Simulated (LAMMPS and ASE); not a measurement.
Interatomic potentials scored against PBE on 5 thermal frames of W (bcc), 54 atoms, from DFT MD at 2310 K and 0 GPa (started from the crystal; by its diffusion the run was solid).

Reference: DFT, PBE, plane waves, the unnamed code's default PAW set, run with the unnamed code at one k-point, whose own sampling error enters the misses (most for metals); rms force 1.63 eV/Å, static pressure -3.2 GPa, which carries the basis error of a finite cutoff. Potentials ran in LAMMPS and ASE. The MPtrj networks were trained on PBE and PBE+U, and their training set holds relaxations of crystals, many of these compositions among them. Potentials trained on another functional, or fitted to measurement, also carry the gap between that and the reference.

- MEAM WL.meam: classical MD, LAMMPS pair style meam, file WL.meam
- CHGNet r2SCAN: CHGNet transfer-learned on r2SCAN data
- SNAP W_2940_2017_2.snap: classical MD, LAMMPS pair style snap, file W_2940_2017_2.snap
- MEAM library.meam-W: classical MD, LAMMPS pair style meam, file library.meam (library.meam-W)
- EAM-type W_zhou.eam.alloy: classical MD, LAMMPS pair style eam/alloy, file W_zhou.eam.alloy
- fitted Lennard-Jones: Lennard-Jones 12-6 pair potential, with sigma and epsilon fitted to these very forces
- SevenNet-0: SevenNet-0, trained on MPtrj
- CHGNet 0.3.0: CHGNet 0.3.0, trained on MPtrj (PBE and PBE+U)
- SevenNet-l3i5: SevenNet-l3i5, trained on MPtrj

Task: Which of these can stand in for the reference forces here, and which do worse than predicting no force at all?

Result: Best of all: SNAP W_2940_2017_2.snap, 20 % of the rms force. Best of those that run as cheap classical or fitted potentials: SNAP W_2940_2017_2.snap, 20 %. Within 20 %: SNAP W_2940_2017_2.snap. Worse than zero force: none. All, as per cent of the rms force: SNAP W_2940_2017_2.snap 20, MEAM WL.meam 25, SevenNet-l3i5 33, EAM-type W_zhou.eam.alloy 33, SevenNet-0 44, CHGNet 0.3.0 45, fitted Lennard-Jones 48, MEAM library.meam-W 64, CHGNet r2SCAN 66.

Caution: the potential MEAM library.meam-W is a first-neighbour MEAM set with a 4 Å cutoff, used here without a parameter file and away from the static properties it was fitted to.
